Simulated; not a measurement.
## LiNbO3 with two functionals, uniaxial strain ε_yy = −4.19 %

Start from LiNbO₃ (space group R3c, No. 161).

```yaml
crystal:
  lattice:
    - [2.59493, 1.49819, 4.67214]
    - [-2.59493, 1.49819, 4.67214]
    - [0.00000, -2.99637, 4.67214]
  atoms:
    - { symbol: Li, position: [0.70264, 0.70264, 0.70264] }
    - { symbol: Li, position: [0.20264, 0.20264, 0.20264] }
    - { symbol: Nb, position: [0.98381, 0.98381, 0.98381] }
    - { symbol: Nb, position: [0.48381, 0.48381, 0.48381] }
    - { symbol: O, position: [0.62624, 0.87386, 0.26316] }
    - { symbol: O, position: [0.87386, 0.26316, 0.62624] }
    - { symbol: O, position: [0.26316, 0.62624, 0.87386] }
    - { symbol: O, position: [0.76316, 0.37386, 0.12624] }
    - { symbol: O, position: [0.37386, 0.12624, 0.76316] }
    - { symbol: O, position: [0.12624, 0.76316, 0.37386] }
```

Cartesian axes are those of the cell as printed.

(Cell as relaxed with PBE.)

Levels (PAW, earlier PAW set): PBE (420 eV, without spin-orbit coupling); r2SCAN (500 eV, no spin-orbit coupling).

Each level relaxes its own structure.

```csv
base,PBE,r2SCAN
volume per atom,10.90 Å³,10.58 Å³
lattice parameter a,9.807 bohr,9.707 bohr
```

The change: uniaxial strain ε_yy = −4.19 %, all other strain components held at zero, atoms relaxed at fixed cell.

```json
[
 {"quantity": "energy relative to the base (free energy F)", "PBE": "+12 meV/atom", "r2SCAN": "+13 meV/atom"},
 {"quantity": "pressure (mean of the normal stresses, compression positive)", "PBE": "49.0 kbar", "r2SCAN": "54.5 kbar"},
 {"quantity": "shortest interatomic distance", "PBE": "3.527 bohr", "r2SCAN": "3.515 bohr"},
 {"quantity": "largest internal atomic displacement", "PBE": "0.055 Å", "r2SCAN": "0.053 Å"}
]
```

PBE's energy relative to the base lies 1.1 meV/atom below r2SCAN's; PBE's pressure lies 5.43 kbar below r2SCAN's; PBE's shortest interatomic distance lies 0.012 bohr above r2SCAN's (0.3 %). Neither level is exact; r2SCAN is the comparison here, not a measurement.

No phonon test of stability was made.
